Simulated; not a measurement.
GaN (zinc blende, lowered to I-4m2 by the stress), r2SCAN with spin-orbit coupling, rigid bands: Condition of this run: uniaxial stress along [001] of 12 GPa (compression positive) (the target of the relaxation). band gap 1.99 eV, N_c = 2.02e18 cm⁻³ and N_v = 1.14e19 cm⁻³ at 300 K, conductivity masses along z (a = (0.00, 2.33, 2.03) Å; b = (2.33, 0.00, 2.03) Å; c = (2.33, 2.33, 0.00) Å) of 0.172 mₑ (electrons) and 0.264 mₑ (holes). Take k_BT = 0.02585 eV.

Q: Find the intrinsic carrier density and the intrinsic Fermi level.

A: n_i = √(N_c N_v) exp(−E_g/2k_BT) = 4.80e18 × exp(−38.49) = 9.2e1 cm⁻³. The level lies (k_BT/2) ln(N_v/N_c) = 22 meV from mid-gap (positive towards the conduction band). Each 0.1 eV added to the gap lowers n_i by a factor of 6.9.

Q: What thermal injection velocity √(2k_BT/πm) limits a ballistic channel along the direction named?

A: 1.30e7 cm/s for electrons and 1.05e7 cm/s for holes, a ratio of √(m_h/m_e) = 1.24, for dilute carriers.

Rigid, parabolic bands with the computed gap, which r2SCAN puts too low, so the true n_i is many orders of magnitude smaller; masses take one relaxation time for all states. Geometry: cell and atoms relaxed with PBEsol.
